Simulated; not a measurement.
# How well does each level of theory give the high-frequency dielectric constant of tetragonal perovskite PbTiO3?

Reference value: 6.25 (measured, temperature not stated, no zero-point or thermal correction, mean; as tabulated in He and Franchini (2017), arXiv:1706.08159).

```csv
level (code),value,cell (Å³/atom),difference (%)
PBE,6.08 ± 0.02,14.10,-2.7
PBEsol,6.98 ± 0.02,12.71,+11.7
r²SCAN,5.94 ± 0.02,13.25,-5.0
```

Any of these levels can be the nearest once the reference is moved by up to 5.0 % (a margin picked here for doubts on the reference and the settings, and for temperature and zero-point motion) and values within 1.7 % count as equal. Within 20 %: PBE, PBEsol, r²SCAN.

The measured value isn't corrected to a static lattice, so vibrations enter the comparison. For crystals that are not cubic the mean over three axes is given.  Density-functional levels without +SOC have no spin–orbit coupling. A ± on a computed value is a rough bar: the spread of its extrapolation, a floor set from checks against published values, or a statistical error. Each level is taken at its own relaxed cell, and these differ strongly in shape: a = 3.84 and c = 4.78 Å with PBE, 3.84 and 4.49 Å with r²SCAN, 3.86 and 4.27 Å with PBEsol. PBE is known to overstretch the tetragonal axis of PbTiO3 badly, and r²SCAN stretches it too far as well, so their closeness to the measured constant partly reflects a wrong cell and doesn't show that they describe the response better than PBEsol. Cutoffs and k meshes differ between the levels. The program's density-functional and Hartree–Fock values are scalar-relativistic unless marked +SOC, with PAW data made under PBE.

Differences are worked out from the printed values.

The program is a code for electronic structure.
